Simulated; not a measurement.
The starting structures come from a database of crystals and need not be the phases stable at ambient conditions.

## Evanescent states of KAgF4 (I4/mcm, not sure to be the ambient phase, 12 atoms a cell, 16.3 Å³ an atom) along the normal of (110)

Computed with PBEsol (plane waves, PAW).

The gap is the functional's own. No spin-orbit coupling. Mid-gap values are interpolated on the energy grid.

Energies count from the valence-band top; κ is the least over a 6×6 mesh across the current.

```csv
E (eV),κ (1/Å),where
0.05,0.174,off Γ
0.15,0.281,off Γ
0.25,0.349,off Γ
0.35,0.404,off Γ
0.45,?,off Γ
0.55,?,off Γ
0.65,?,off Γ
0.75,?,off Γ
0.85,?,Γ
0.95,?,Γ
1.05,?,Γ
1.15,?,Γ
1.25,?,Γ
1.35,?,off Γ
1.45,0.592,off Γ
1.55,0.539,Γ
1.65,0.441,Γ
1.75,0.257,Γ
```

**Question.** Some entries are withheld; supply them.

**Answer.** 
- 0.45, κ (1/Å): 0.450
- 0.55, κ (1/Å): 0.493
- 0.65, κ (1/Å): 0.532
- 0.75, κ (1/Å): 0.569
- 0.85, κ (1/Å): 0.603
- 0.95, κ (1/Å): 0.626
- 1.05, κ (1/Å): 0.626
- 1.15, κ (1/Å): 0.627
- 1.25, κ (1/Å): 0.627
- 1.35, κ (1/Å): 0.624
